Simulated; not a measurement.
Start of a relaxation of (CsPbCl3)4/(CsCaBr3)4 cubic perovskite (001) superlattice on CsPbCl3 (CsPbCl3 and CsCaBr3 held in this type, which need not be the stable form; untilted, as the cell's symmetry holds it, where a distortion can lie lower):

```
CELL_PARAMETERS angstrom
      5.73320     0.00000     0.00000
      0.00000     5.73320     0.00000
      0.00000     0.00000    46.13779
ATOMIC_POSITIONS crystal
  Cs 0.00000 0.00000 0.00000
  Cl 0.50000 0.50000 0.00000
  Pb 0.50000 0.50000 0.06213
  Cl 0.50000 0.00000 0.06213
  Cl 0.00000 0.50000 0.06213
  Cs 0.00000 0.00000 0.12426
  Cl 0.50000 0.50000 0.12426
  Pb 0.50000 0.50000 0.18639
  Cl 0.50000 0.00000 0.18639
  Cl 0.00000 0.50000 0.18639
  Cs 0.00000 0.00000 0.24853
  Cl 0.50000 0.50000 0.24853
  Pb 0.50000 0.50000 0.31066
  Cl 0.50000 0.00000 0.31066
  Cl 0.00000 0.50000 0.31066
  Cs 0.00000 0.00000 0.37279
  Cl 0.50000 0.50000 0.37279
  Pb 0.50000 0.50000 0.43492
  Cl 0.50000 0.00000 0.43492
  Cl 0.00000 0.50000 0.43492
  Cs 0.00000 0.00000 0.49742
  Br 0.50000 0.50000 0.49742
  Ca 0.50000 0.50000 0.56029
  Br 0.50000 0.00000 0.56029
  Br 0.00000 0.50000 0.56029
  Cs 0.00000 0.00000 0.62316
  Br 0.50000 0.50000 0.62316
  Ca 0.50000 0.50000 0.68603
  Br 0.50000 0.00000 0.68603
  Br 0.00000 0.50000 0.68603
  Cs 0.00000 0.00000 0.74889
  Br 0.50000 0.50000 0.74889
  Ca 0.50000 0.50000 0.81176
  Br 0.50000 0.00000 0.81176
  Br 0.00000 0.50000 0.81176
  Cs 0.00000 0.00000 0.87463
  Br 0.50000 0.50000 0.87463
  Ca 0.50000 0.50000 0.93750
  Br 0.50000 0.00000 0.93750
  Br 0.00000 0.50000 0.93750
```

These are PBE (plane waves to 420 eV, PAW) values and carry that method's errors. No spin–orbit coupling. Its k-point mesh 4×4×1, Fermi–Dirac width 0.01 eV.

Held fixed: cell quantities a, b, angles; free forces relaxed under 0.02 eV/Å.

What does it relax into, and how much energy is released?

The energy falls by 0.083 eV, and the end has space group P4mm, which the start had and the run cannot lower.

```
CELL_PARAMETERS angstrom
      5.73320     0.00000     0.00000
      0.00000     5.73320     0.00000
      0.00000     0.00000    46.06048
ATOMIC_POSITIONS crystal
  Cs 0.00000 0.00000 0.99991
  Cl 0.50000 0.50000 0.99773
  Pb 0.50000 0.50000 0.06044
  Cl 0.50000 0.00000 0.06093
  Cl 0.00000 0.50000 0.06093
  Cs 0.00000 0.00000 0.12283
  Cl 0.50000 0.50000 0.12250
  Pb 0.50000 0.50000 0.18480
  Cl 0.50000 0.00000 0.18468
  Cl 0.00000 0.50000 0.18468
  Cs 0.00000 0.00000 0.24749
  Cl 0.50000 0.50000 0.24706
  Pb 0.50000 0.50000 0.30912
  Cl 0.50000 0.00000 0.30874
  Cl 0.00000 0.50000 0.30874
  Cs 0.00000 0.00000 0.37256
  Cl 0.50000 0.50000 0.37164
  Pb 0.50000 0.50000 0.43318
  Cl 0.50000 0.00000 0.43213
  Cl 0.00000 0.50000 0.43213
  Cs 0.00000 0.00000 0.49848
  Br 0.50000 0.50000 0.49956
  Ca 0.50000 0.50000 0.56233
  Br 0.50000 0.00000 0.56188
  Br 0.00000 0.50000 0.56188
  Cs 0.00000 0.00000 0.62488
  Br 0.50000 0.50000 0.62497
  Ca 0.50000 0.50000 0.68782
  Br 0.50000 0.00000 0.68765
  Br 0.00000 0.50000 0.68765
  Cs 0.00000 0.00000 0.75058
  Br 0.50000 0.50000 0.75051
  Ca 0.50000 0.50000 0.81334
  Br 0.50000 0.00000 0.81316
  Br 0.00000 0.50000 0.81316
  Cs 0.00000 0.00000 0.87583
  Br 0.50000 0.50000 0.87599
  Ca 0.50000 0.50000 0.93905
  Br 0.50000 0.00000 0.93872
  Br 0.00000 0.50000 0.93872
```
